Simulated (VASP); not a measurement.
TiN: energy against strain

TiN (rock salt, Fm-3m, 9.528 Å³/atom and stress up to 0.02 GPa in the relaxed cell, cube axes along x, y and z) under a strain ε along a cube axis (axis z), the other axes held. r2SCAN in VASP (plane waves, PAW), 600 eV, 18×18×18 Γ-centred mesh, Methfessel-Paxton smearing 0.10 eV; ions are relaxed, or left where forces stay under 0.02 eV/Å, within the symmetry of each cell.

Here s stands for strain and y for E less E0.

```csv
strain (%),E less E0 (meV/atom)
-1.50,4.54
-1.00,2.02
-0.50,0.52
0.00,0.00
0.50,0.38
1.00,1.61
1.50,3.62
3.00,?
```

Fit y of the 7 rows that show it with a parabola. Least squares gives y = -0.001 - 0.2657·s + 1.8143·s². Residuals (row less fit): 0.060, -0.059, -0.065, 0.001, 0.060, 0.062, -0.063; standard error 0.076 (degrees of freedom: 4). Twice the quadratic coefficient over the volume, 2 × 1.8143 meV × 10⁴ × 0.1602 / 9.528 Å³, is the elastic constant C11 = about 610 GPa.

Question: Estimate the missing y (s = 3.00); what did the run itself give?

Answer: y = -0.001 - 0.2657 × 3.0 + 1.8143 × 3.0² = 15.531 meV/atom. The calculation gives 13.98 meV/atom, 1.551 meV/atom below the prediction (11.1 % of the range of y in the table). The row lies outside the fitted rows, so this is an extrapolation. From the scatter of the fitted rows alone, a prediction at this place has a standard error of 0.289 meV/atom, so the miss is 5.4 times that.

A polynomial of degree 3 through the 12 other runs of the series gives 13.87 there, so most of the miss is curvature that the fit leaves out. In a metal these values are sensitive to mesh and smearing; energies are taken to zero smearing, stresses follow the free energy. The runs aren't spin-polarised. For TiN: the electron count is odd and the run is not spin-polarised, which forces a metal. Rows are the converged runs of the series near zero and its far end, less any whose ions stayed unrelaxed beside relaxed ones; series whose fitted rows scatter by over a few per cent of the range, as at a crossing or softening among them, aren't shown in this form. Most that stay on the fit to the last digits aren't either.
